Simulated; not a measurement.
Substrate model: cubic HfO2(111), 2x2 cell, 3 O-Hf-O trilayers, lowest trilayer fixed; cell 7.2 x 7.2 Å at 60°; two cation sites carry OH and two anion sites H; 12 atoms held. The numbers are results of PBE-D3(BJ) (plane waves to 420 eV, PAW), not measurements. k mesh 2 x 2 x 1. The slab states were run without spin polarisation. No spin-orbit coupling. Slab thickness, cell and mesh are as stated and are not converged limits. All energies are electronic energies at 0 K, without vibrations. Each state was relaxed from one prepared geometry.

One SiH4 a cell is brought to cubic HfO2(111) with two OH and two H. Relaxed result near the molecule:

```csv
atom,x (Å),y (Å),z (Å)
O(0),5.324,7.238,8.333
O(1),2.602,7.280,9.122
O(36),7.480,6.440,9.768
H(37),7.160,7.272,10.150
O(38),4.833,3.230,9.984
H(39),5.374,3.198,10.786
H(41),3.566,4.040,9.542
Si(a0),5.551,5.861,12.262
H(a1),6.344,4.611,12.057
H(a2),4.694,6.149,11.077
H(a3),4.676,5.675,13.461
H(a4),6.477,7.004,12.520
```

Task: What is the adsorption energy against the free SiH4 and the slab before, and how much of it is dispersion?

Result: -0.26 eV (negative: bound); the D3 term gives -0.26 eV of it. Its closest contacts to the rest of the cell: H(a1)...H(39) 2.13 Å, H(a4)...H(37) 2.48 Å, H(a2)...H(41) 2.84 Å.

The cubic phase is not the stable one at low temperature (that is monoclinic); the slab is cut from it, its cell and bottom layer are held, and the free layers may rumple.
